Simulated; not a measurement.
## Hypothetical P4_2/mnm GaN: carrier doping

The reference is GaN (space group P4_2/mnm, No. 136; a = 5.535 Å, c = 3.214 Å; a hypothetical phase, not in the database extracts checked).

Carriers are added at fixed cell with a uniform background, and the atoms are relaxed, so the shifts include their movement. All runs are without spin polarisation; magnetic states, which dense holes in N 2p bands can favour, were not tried. The Fermi–Dirac width is that of 300 K.

Levels (PAW): PBE (420 eV, without spin-orbit coupling); PBEsol (420 eV, no spin-orbit coupling).

The base cell above is that of PBE; each level relaxes its own structures.

```csv
case,"shift of the gap caused by the change, PBE","shift of the gap caused by the change, PBEsol"
electrons 5.0×10^21 cm⁻³,-0.12 eV,-0.10 eV
electrons 7.0×10^21 cm⁻³,-0.16 eV,-0.14 eV
electrons 1.0×10^22 cm⁻³,-0.21 eV,-0.19 eV
electrons 2.0×10^22 cm⁻³,-0.42 eV,-0.38 eV
holes 5.0×10^21 cm⁻³,+0.13 eV,+0.13 eV
holes 7.0×10^21 cm⁻³,+0.18 eV,+0.18 eV
holes 1.0×10^22 cm⁻³,+0.26 eV,+0.25 eV
holes 2.0×10^22 cm⁻³,+0.52 eV,+0.49 eV
```

The two levels differ by at most about 0.04 eV. They put the cases in the same order.

Charged cell with a jellium background: band edges are those of the host's band count, energies are not comparable with the neutral cell, and many-body gap narrowing is missing. Whether these cells are dynamically stable was not tested.
